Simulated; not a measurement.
Consider a 24-atom cell of Hf(Si,Ge)O4 started in the zircon structure, site fractions Si 0.500, Ge 0.500, short-range order 0.00 among the nearest mixed sites of the first mixed sublattice (0 is random, a negative value favours unlike neighbours), space group Pmma at the end, an ordered arrangement that its symmetry holds. Its start:

```xyz
24
Lattice="0.0000 0.0000 -6.1195 0.0000 6.6865 0.0000 6.6797 0.0000 0.0000" Properties=species:S:1:pos:R:3 pbc="T T T"
Hf     0.0000     0.0000    -0.0819
Hf     3.3398     3.3433    -2.9987
Hf     0.0000     3.3433    -4.5077
Hf     3.3398     0.0000    -1.5909
Ge     3.3398     0.0000    -4.6350
Si     0.0000     3.3433    -1.4809
Si     0.0000     0.0000    -3.1087
Ge     3.3398     3.3433     0.0453
O      3.3398     2.0730    -1.1539
O      0.0000     5.4576    -4.1936
O      4.6117     0.0000    -5.8294
O      1.2205     3.3433    -2.5846
O      6.6797     1.2289    -4.1936
O      3.3398     4.6135    -1.1539
O      2.0679     0.0000    -5.8294
O      5.4592     3.3433    -2.5846
O      3.3398     1.2702    -3.4357
O      0.0000     4.5722    -0.3960
O      1.2205     0.0000    -2.0050
O      4.6117     3.3433    -4.8797
O      3.3398     5.4163    -3.4357
O      0.0000     2.1144    -0.3960
O      2.0679     3.3433    -4.8797
O      5.4592     0.0000    -2.0050
```

Values marked by level come from PBE (plane waves to 420 eV, PAW); PBE with spin-orbit coupling (plane waves to 420 eV, PAW); HSE06 (plane waves to 420 eV, PAW). Geometries and values that name no level are of the first. Values not marked SOC have no spin–orbit coupling; PBE gaps are too small against experiment. Its k-point mesh 4×4×4, Fermi–Dirac width 0.01 eV. HSE06 ran on meshes of its own (3×3×3); its edges and gaps are taken over the mesh and over extra points off it, mostly where PBE has its edges.

Problem. Predict the alloy's volume, bond lengths and gap.

Solution. 
* **volume per atom**: 11.51 Å³
* **Hf–O bonds (within 1.22 times the sum of covalent radii)**: 2.215 Å on average, from 2.110 to 2.366 (32)
* **Ge–O bonds (within 1.22 times the sum of covalent radii)**: 1.756 Å on average, from 1.755 to 1.757 (8)
* **O–Si bonds (within 1.22 times the sum of covalent radii)**: 1.646 Å on average, from 1.645 to 1.647 (8)
* **Hf–Si bonds (within 1.22 times the sum of covalent radii)**: 3.084 Å on average, from 3.051 to 3.118 (4)
* **PBE gap over the mesh and listed points off it**: 4.42 eV
* **HSE06 gap (3×3×3 mesh)**: 6.28 eV
* **PBE+SOC gap over the mesh and listed points off it**: 4.42 eV
